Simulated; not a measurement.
A set of related cells and their work function (top / bottom face where they differ).

Cell A: a slab of Na (bcc, Im-3m) cut along (110), 22 atoms, oblique cell of 8.40 × 7.27 Å (49.9 Å²), symmetry Cmm2 within 0.02 Å, 15.7 Å thick under 15 Å of vacuum, in-plane vectors held at the crystal's; planes from bottom to top: Na4 × 5 | N × 2; added, foreign or displaced atoms, above the top plane: N2 bound through N to 1 Na at 2.69 Å; spin state with PBE: run without spin, k-point mesh 7×8×1.
```
CELL_PARAMETERS angstrom
      8.39817     0.00000     0.00000
      4.19908     5.93840     0.00000
      0.00000     0.00000    31.20474
ATOMIC_POSITIONS crystal
  Na 0.00000 0.00000 0.25880
  Na 0.50000 0.00000 0.25755
  Na 0.00000 0.50000 0.25608
  Na 0.50000 0.50000 0.25608
  Na 0.75172 0.49650 0.34934
  Na 0.24828 0.50350 0.34934
  Na 0.74621 0.00000 0.35179
  Na 0.25379 0.00000 0.35179
  Na 0.00000 0.00000 0.44553
  Na 0.50000 0.00000 0.44796
  Na 0.00000 0.50000 0.44349
  Na 0.50000 0.50000 0.44349
  Na 0.74649 0.50701 0.53723
  Na 0.25351 0.49299 0.53723
  Na 0.75880 0.00000 0.54211
  Na 0.24120 0.00000 0.54211
  Na 0.00000 0.00000 0.63862
  Na 0.50000 0.00000 0.63356
  Na 0.00000 0.50000 0.62962
  Na 0.50000 0.50000 0.62962
  N  0.00000 0.00000 0.72471
  N  0.00000 0.00000 0.76024
```

Cell B: a slab of Na (bcc, Im-3m) cut along (110), 22 atoms, oblique cell of 8.40 × 7.27 Å (49.9 Å²), symmetry P1 within 0.02 Å, 16.5 Å thick under 14 Å of vacuum, in-plane vectors held at the crystal's; planes from bottom to top: Na4 × 5 | N × 2; added, foreign or displaced atoms, above the top plane: N2 with no bond to the solid, its nearest contact N···Na 4.13 Å; spin state with PBE: run without spin, k-point mesh 7×8×1.
```
CELL_PARAMETERS angstrom
      8.39817     0.00000     0.00000
      4.19908     5.93840     0.00000
      0.00000     0.00000    30.22594
ATOMIC_POSITIONS crystal
  Na 0.99924 0.99912 0.26092
  Na 0.49928 0.99857 0.26098
  Na 0.99949 0.49895 0.26133
  Na 0.49901 0.49879 0.26164
  Na 0.75039 0.49825 0.35795
  Na 0.24861 0.49803 0.35809
  Na 0.74922 0.99899 0.35732
  Na 0.24980 0.99728 0.35743
  Na 0.99989 0.99594 0.45495
  Na 0.50049 0.99675 0.45489
  Na 0.00000 0.49590 0.45614
  Na 0.50036 0.49678 0.45546
  Na 0.74890 0.49303 0.55381
  Na 0.25392 0.49343 0.55361
  Na 0.75238 0.99120 0.55251
  Na 0.25040 0.99558 0.55213
  Na 0.00435 0.98987 0.64862
  Na 0.50238 0.98805 0.64842
  Na 0.00299 0.49080 0.64954
  Na 0.50321 0.48732 0.65132
  N  0.41052 0.26608 0.80670
  N  0.45338 0.33127 0.77970
```

Cell C: a slab of Na (bcc, Im-3m) cut along (110), 22 atoms, oblique cell of 8.40 × 7.27 Å (49.9 Å²), symmetry Cmm2 within 0.02 Å, 16.2 Å thick under 13 Å of vacuum, in-plane vectors held at the crystal's; planes from bottom to top: Na4 × 5 | N2; added, foreign or displaced atoms, above the top plane: N2 with no bond to the solid, its nearest contact N···Na 5.01 Å; spin state with PBE: run without spin, k-point mesh 7×8×1.
```xyz
22
Lattice="8.3982 0.0000 0.0000 4.1991 5.9384 0.0000 0.0000 0.0000 29.4429" Properties=species:S:1:pos:R:3 pbc="T T T"
Na     0.0049     0.0000     7.8075
Na     4.1942     0.0000     7.8075
Na     2.0995     2.9720     7.8129
Na     6.2986     2.9664     7.8129
Na     8.3982     2.9692    10.7281
Na     4.1991     2.9692    10.7281
Na     6.2986     0.0000    10.7140
Na     2.0995     0.0000    10.7253
Na    -0.0041     0.0000    13.6773
Na     4.2032     0.0000    13.6773
Na     2.0995     2.9610    13.6894
Na     6.2986     2.9774    13.6894
Na     8.3982     2.9692    16.6398
Na     4.1991     2.9692    16.6397
Na     6.2986     0.0000    16.6243
Na     2.0995     0.0000    16.6065
Na     0.0094     0.0000    19.5259
Na     4.1897     0.0000    19.5259
Na     2.0995     2.9774    19.5644
Na     6.2987     2.9610    19.5644
N      2.0982     0.5513    24.0466
N      6.2999     5.3871    24.0466
```

All numbers come from an electronic-structure code, plane waves with PAW, the program's default PAW set, cutoff 420 eV. The structures are at rest with PBE without dispersion, within the held lattices, so the unbound N2 can sit too far from the surface. Neutral cells; Fermi-Dirac smearing of at most 0.10 eV in the solids, energies taken to zero width. Larger cells are relaxed from a start prepared with the learned potential CHGNet till forces fall under 0.03 eV/Å, which some starts already meet. No structure search was made; lower ones may exist. No correction for cell size. A dispersion term was added only in the final runs on these fixed structures; it doesn't touch the electrons. Vacuum level less Fermi level; the slabs are metallic.

Predict the work function (top / bottom face where they differ) (eV) of each cell with PBE.


```tsv
cell	PBE
A	2.95 / 2.83
B	2.89 / 2.84
C	2.86 / 2.84
```

With PBE the top face's value is lowest for C and highest for A.
